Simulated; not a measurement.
Adsorption energy and surface dipole of H on the 1x1 (101) (indexed on the two-atom tetragonal cell) surface of TiAl (cut with top plane Al + Ti), one in a 2x1 cell, started at the site 'hollow Al-Ti-Ti over Al at depth 2.4 Å', worked from the runs' numbers; total energies count from the potentials' own zero.

Level of theory: r2SCAN, at the PBE geometry (plane waves to 500 eV, PAW).

Slab: 17 atoms, 7.1 Å thick at the start under the adsorbate (thin: gaps and levels are the slab's own); k 5x6x1, smearing 0.1 eV, dipole-corrected; single point; on the structure that PBE left under its start's symmetry; no spin, no spin-orbit, no U, no dispersion correction. At the end it is bonded to Al + 2 Ti. In PBE this state lies 0.09 eV over the lowest of the starts that converged ('hollow Al-Ti-Ti over Al at depth 4.7 Å').

| quantity | value |
|---|---|
| slab with the adsorbate | -24375.825 eV |
| clean slab, same cell and mesh | -24358.957 eV |
| reference, ½ H2(g) | -15.945 eV |
| area of the cell | 27.99 Å² |
| change of the step from the bottom to the top vacuum level | -0.072 eV |

Problem. What is the adsorption energy against this reference?

Solution. E(slab + adsorbate) − E(slab) − E(reference) = -0.92 eV, so in this state the adsorbate is more stable than in the reference, at a coverage of 3.57 a nm².
